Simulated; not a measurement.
wurtzite GaP, (0001) cell, strained to AlAs (GaP held in this type, which need not be the stable form; held in plane at the lattice of AlAs): strain +4.13 and +4.13 % in plane, -1.27 % along the normal after relaxing.

```yaml
crystal:
  lattice:
    - [4.04209, 0.00000, 0.00000]
    - [-2.02105, 3.50055, 0.00000]
    - [0.00000, 0.00000, 6.31463]
  atoms:
    - { symbol: Ga, position: [0.33333, 0.66667, 0.99785] }
    - { symbol: P, position: [0.33333, 0.66667, 0.37815] }
    - { symbol: Ga, position: [0.66667, 0.33333, 0.49785] }
    - { symbol: P, position: [0.66667, 0.33333, 0.87815] }
```

Methods: PBE (plane waves to 420 eV, PAW); HSE06 (plane waves to 420 eV, PAW); HSE06 with spin-orbit coupling (plane waves to 420 eV, PAW). Geometries and values that name no level are of the first. Values not marked SOC have no spin–orbit coupling; PBE gaps are too small against experiment. Fermi–Dirac width 0.01 eV. HSE06 ran on meshes of its own (6×6×3); its edges and gaps are taken over the mesh and over extra points off it, mostly where PBE has its edges.

All levels ran on one geometry.

```csv
level,mesh,gap (eV),valence edge over the mean potential (eV),conduction edge (eV)
HSE06,6×6×3,1.27,2.47,3.74
HSE06+SOC,6×6×3,1.26,2.48,3.74
```
